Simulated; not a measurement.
Data:

End structure of a constructed model of the (111)A surface of zinc-blende InP, In-terminated, P trimer, 2x2 (bottom of the slab: 3 H on 4 bottom sites):

```xyz
38
Lattice="8.4287 0.0000 0.0000 -4.2144 7.2995 0.0000 0.0000 0.0000 31.5000" Properties=species:S:1:pos:R:3 pbc="T T T"
P      0.0297    -0.0183     9.8447
P      4.1861    -0.0163     9.8521
P     -2.1082     3.6846     9.8447
P      2.1093     3.6510     9.3252
In     2.1051     1.4081    10.5252
In     6.3248     1.2185    10.5450
In     0.1649     4.7688    10.5252
In     4.0487     4.7707    10.5382
P      2.1072     1.2166    13.1117
P      6.3215     1.2166    13.1117
P      0.0000     4.8663    13.1117
P      4.2144     4.8663    13.1117
In     0.0000     2.4332    13.9720
In     4.2144     2.4332    13.9720
In    -2.1072     6.0829    13.9720
In     2.1072     6.0829    13.9720
P     -0.0019     2.4321    16.5748
P      4.2158     2.4789    16.5450
P     -2.1490     6.0587    16.5442
P      2.1475     6.0613    16.5450
In    -0.0019     0.0231    17.4875
In     4.2138    -0.0003    17.1933
In    -2.0881     3.6366    17.4875
In     2.0876     3.6384    17.4816
P     -0.0003     0.0868    20.1187
P      4.2136    -0.0004    19.6773
P     -2.0321     3.6061    20.1187
P      2.0302     3.6053    20.1145
In     2.3046     1.1027    20.9577
In     6.1233     1.1021    20.9576
In     0.0000     5.0942    20.9577
In     4.2128     4.8654    20.3896
H     -0.0256     0.0209     8.4203
H      4.2406     0.0152     8.4275
H     -2.1019     3.6171     8.4203
P      3.1005     0.6429    23.4171
P     -0.0002     6.0134    23.4171
P      5.3277     0.6428    23.4172
```

Model: 38-atom slab, 15.0 Å thick at the start with caps and adatoms, 3x3x1 mesh, Fermi-Dirac 0.025 eV, dipole correction, 8 atoms held, the rest relaxed; start symmetry kept, larger cells not searched; no spin, no spin-orbit, no U. It is one candidate, not shown to be the stable structure of the face.

Problem. What is the computed highest filled level below the top vacuum level (PBE run with an electronic-structure code)?

Solution. 5.63 eV

Problem. Give the gap of the slab on its k-mesh at the level PBE.

Solution. 0.45 eV
